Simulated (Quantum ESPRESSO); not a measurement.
Worked example: self-consistent single point of VCu3S4 (P-43m, 8 atoms in the cell) in Quantum ESPRESSO.

Method of the run: PBEsol, PseudoDojo standard norm-conserving (PBESOL) pseudopotentials (plane waves; Quantum ESPRESSO 7.5).

```yaml
crystal:
  lattice:
    - [5.36988, 0.00000, 0.00000]
    - [0.00000, 5.36988, 0.00000]
    - [0.00000, 0.00000, 5.36988]
  atoms:
    - { symbol: V, position: [0.00000, 0.00000, 0.00000] }
    - { symbol: Cu, position: [0.00000, 0.50000, 0.00000] }
    - { symbol: Cu, position: [0.50000, 0.00000, 0.00000] }
    - { symbol: Cu, position: [0.00000, 0.00000, 0.50000] }
    - { symbol: S, position: [0.76292, 0.23708, 0.76292] }
    - { symbol: S, position: [0.23708, 0.23708, 0.23708] }
    - { symbol: S, position: [0.23708, 0.76292, 0.76292] }
    - { symbol: S, position: [0.76292, 0.76292, 0.23708] }
```

Reference input (self-consistent single point, DFT, PBEsol, plane waves, PseudoDojo standard norm-conserving (PBESOL) pseudopotentials): ecutwfc = 95 Ry; occupations = smearing; smearing = fd; degauss = 0.0036749 Ry; potentials = {V: V.upf, Cu: Cu.upf, S: S.upf}; K_POINTS = automatic 5 5 5 0 0 0; conv_thr = 1e-11 Ry; mixing_beta = 0.7. This run's input differs from it in these lines:

```diff
@@ -36,3 +36,3 @@
 K_POINTS {automatic}
-5 5 5  0 0 0
+3 3 3  0 0 0
 CELL_PARAMETERS {angstrom}
```

Log, with long lists cut:

```
     Self-consistent Calculation

     iteration #  1     ecut=    95.00 Ry     beta= 0.70

---- Real-time Memory Report at c_bands before calling an iterative solver
           204 MiB given to the printing process from OS
           165 MiB allocation reported by mallinfo(arena+hblkhd)
------------------

     total energy              =   -1366.21994987 Ry
     estimated scf accuracy    <       8.15321039 Ry

     iteration #  2     ecut=    95.00 Ry     beta= 0.70

---- Real-time Memory Report at c_bands before calling an iterative solver
           253 MiB given to the printing process from OS
   [... lines left out ...]

---- Real-time Memory Report at c_bands before calling an iterative solver
           291 MiB given to the printing process from OS
           265 MiB allocation reported by mallinfo(arena+hblkhd)
------------------

     total energy              =   -1372.69802212 Ry
     estimated scf accuracy    <          1.2E-11 Ry

     iteration # 19     ecut=    95.00 Ry     beta= 0.70

---- Real-time Memory Report at c_bands before calling an iterative solver
           291 MiB given to the printing process from OS
           265 MiB allocation reported by mallinfo(arena+hblkhd)
------------------
     End of self-consistent calculation

     the Fermi energy is     7.8543 ev

!    total energy              =   -1372.69802212 Ry
     estimated scf accuracy    <          3.1E-12 Ry
     smearing contrib. (-TS)   =      -0.00000004 Ry
     internal energy E=F+TS    =   -1372.69802208 Ry

     convergence has been achieved in  19 iterations

     Forces acting on atoms (cartesian axes, Ry/au):

     atom    1 type  1   force =     0.00000000    0.00000000    0.00000000
     atom    2 type  2   force =     0.00000000    0.00000000    0.00000000
     atom    3 type  2   force =     0.00000000    0.00000000    0.00000000
     atom    4 type  2   force =     0.00000000    0.00000000    0.00000000
     atom    5 type  3   force =     0.00197676   -0.00197676    0.00197676
   [... lines left out ...]

     Total force =     0.006848     Total SCF correction =     0.000001

          total   stress  (Ry/bohr**3)                   (kbar)     P=      -17.92
  -0.00012185   0.00000000   0.00000000          -17.92        0.00        0.00
   0.00000000  -0.00012185   0.00000000            0.00      -17.92        0.00
   0.00000000   0.00000000  -0.00012185            0.00        0.00      -17.92

   JOB DONE.
```

The run converged in 19 iterations. Against the reference run the free energy hardly moves (within 1 meV/atom), the pressure stays at -1.79 GPa, the largest force moves little (0.085 to 0.088 eV/Å) and the gap on the mesh goes from 1.204 to 1.487 eV.

The starting cell comes from a database of computed structures (which also holds hypothetical and non-ambient phases and stackings), without a prior relaxation at this level. Another mesh or the band path of this cell gives a smaller gap, so this value is not converged in the mesh.

Cost on one core of a shared machine: roughly 2 min.
